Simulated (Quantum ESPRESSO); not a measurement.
## Several settings converged on Y (P-3m1, 2 atoms in the cell)

```
Y
1.0
    1.81953    -3.15151     0.00000
    1.81953     3.15151     0.00000
    0.00000     0.00000     5.71281
Y
2
Direct
  0.33333   0.66667   0.25875
  0.66667   0.33333   0.75000
```

Base method: PBE, GBRV 1.5 ultrasoft (PBE) pseudopotentials (plane waves; Quantum ESPRESSO).

Base settings: ecutwfc = 40 Ry; ecutrho = 320 Ry; occupations = smearing; smearing = gauss; degauss = 0.0073499 Ry; potentials = {Y: y_pbe_v1.4.uspp.F.UPF}; K_POINTS = automatic 5 5 3 0 0 0; conv_thr = 1e-10 Ry.

The count of work is k-points × plane waves × bands × iterations; it is no time. Core times come from one kind of shared machine, to one figure; runs under 30 s give none.

**The k-point mesh at a smearing width of 0.02 eV**

In this ladder: degauss = 0.00147 Ry.

Only quantities that move along the ladder and can be compared are tabulated.

```csv
K_POINTS,free energy less the last step's (meV/atom),pressure (GPa),largest difference of a force vector from the last step's (eV/Å),count of work / last,core time / last (rough)
automatic 4 4 2 0 0 0,28.20,0.92,0.081,0.0096,–
automatic 5 5 3 0 0 0,24.80,0.09,0.013,0.013,–
automatic 7 7 4 0 0 0,-5.14,0.21,0.007,0.034,–
automatic 9 9 5 0 0 0,0.47,0.04,0.005,0.060,–
automatic 11 11 7 0 0 0,1.75,0.14,0.009,0.11,0.1
automatic 14 14 8 0 0 0,-1.42,0.06,0.001,0.19,0.2
automatic 17 17 9 0 0 0,0.49,0.10,0.002,0.31,0.3
automatic 20 20 11 0 0 0,-0.23,0.06,0.001,0.43,0.4
automatic 25 25 14 0 0 0,0.00,0.05,0.000,1.0,1
```

Coarsest K_POINTS that holds the pressure within 0.1 GPa of the last step, with all finer ones: automatic 9 9 5 0 0 0, at 0.060 of the last step's count of work; the step before is off by 0.15 GPa.

Coarsest K_POINTS that holds the forces within 0.02 eV/Å of the last step, with all finer ones: automatic 5 5 3 0 0 0, at 0.013 of the last step's count of work; the step before is off by 0.081 eV/Å.

Coarsest K_POINTS that holds the free energy within 2 meV/atom of the last step, with all finer ones: automatic 9 9 5 0 0 0, at 0.060 of the last step's count of work; the step before is off by 5.1 meV/atom.

**The width of Gaussian smearing**

In this ladder: K_POINTS = automatic 8 8 5 0 0 0.

Narrow widths need finer meshes than wide ones, so the last steps can hold mesh noise.

Only quantities that move along the ladder and can be compared are tabulated; pressure and forces are left out, as mesh noise rules them at narrow widths.

| degauss | free energy less the last step's (meV/atom) | energy extrapolated to zero width less the last step's (meV/atom) |
|---|---|---|
| 0.073499 Ry | -392.86 | -37.56 |
| 0.036749 Ry | -112.19 | -17.41 |
| 0.02205 Ry | -43.06 | -7.15 |
| 0.0147 Ry | -17.89 | -2.72 |
| 0.0073499 Ry | 0.00 | 0.00 |

Widest degauss that holds the energy extrapolated to zero width within 2 meV/atom: not settled: the last two steps still differ by 2.7 meV/atom, over half the tolerance, so the ladder does not show it.

Widest degauss that holds the free energy within 5 meV/atom: not settled: the last two steps still differ by 18 meV/atom, over half the tolerance, so the ladder does not show it.

The extrapolation to zero width removes most of the smearing's effect on the energy.

**The number of bands**

The mesh stays at the base's, so the ladder's end is converged at best in this setting alone.

Only quantities that move along the ladder and can be compared are tabulated.

```csv
nbnd,free energy less the last step's (meV/atom),pressure (GPa),largest difference of a force vector from the last step's (eV/Å),count of work / last
11,111.08,0.01,0.177,0.80
12,0.00,0.17,0.000,0.50
13,0.00,0.17,0.000,0.54
14,0.00,0.17,0.000,0.47
15,0.00,0.17,0.000,0.47
17,0.00,0.17,0.000,0.48
21,0.00,0.17,0.000,0.54
27,0.00,0.17,0.000,0.63
43,0.00,0.17,0.000,1.0
```

Coarsest nbnd that holds the forces within 0.005 eV/Å of the last step, with all finer ones: 12; the step before is off by 0.18 eV/Å.

Coarsest nbnd that holds the pressure within 0.1 GPa of the last step, with all finer ones: 12; the step before is off by 0.15 GPa.

Coarsest nbnd that holds the free energy within 1 meV/atom of the last step, with all finer ones: 12; the step before is off by 110 meV/atom.

On the base run: the starting cell has typed, rounded lattice constants, without a prior relaxation at this level. Its lattice was rescaled by up to half a per cent. One atom was moved a little off its site on purpose. Without a gap this mesh is coarse (it stands for a supercell whose shortest vector is 17 Å).

Left out of this page: 2 runs of the series outside the window shown, repeating another row's setting, or not comparable.
